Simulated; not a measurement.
# By hand: energy to part H2S (P6₃cm) into free H2S molecules, per molecule

We look at the energy to part H2S (P6₃cm) into free H2S molecules, per molecule. Reaction: H2S (P6₃cm) → H2S (gas).

H2S (P6₃cm), 36 atoms in the cell; this is a structure built by hand that this text hasn't matched to a measured one. Conventional cell: a = b = 10.492 Å, c = 9.777 Å, α = β = 90.00°, γ = 120.00°.

An isolated H2S molecule (singlet) in a box of 11 × 13 × 13 Å.

Method: PAW, neutral cells at 0 K with nuclei at rest, on structures from PBE+D3(BJ). The program runs with its default PAW set. Other levels take these structures. The lattices are those relaxed with PBE+D3(BJ), so at other levels the solids can be strained, which adds to the spread. Larger cells are relaxed from a start prepared with the learned potential CHGNet, on a coarser mesh till forces fall under 0.03 eV/Å, which some starts already meet. A dispersion term (D3(BJ), or D4 for r2SCAN) was computed beside these levels and is taken off wherever the name lacks it.

Total energies of the cells in eV, at zero smearing width. They compare only within one column; the weights balance every element.

```csv
cell,atoms,weight,r2SCAN,LDA
H2S (P6₃cm),36,−1,-11257.49187,-10812.13954
H2S (gas),3,+12,-937.98516,-900.61951
```

r2SCAN: − (-11257.49187) + 12 × (-937.98516) = 1.670 eV; dividing by 12 gives 0.14 eV.

LDA: − (-10812.13954) + 12 × (-900.61951) = 4.705 eV; dividing by 12 gives 0.39 eV.

What follows from the r2SCAN value: Per mole of the reaction as written, 0.139 eV × 96.485 = 13.4 kJ.
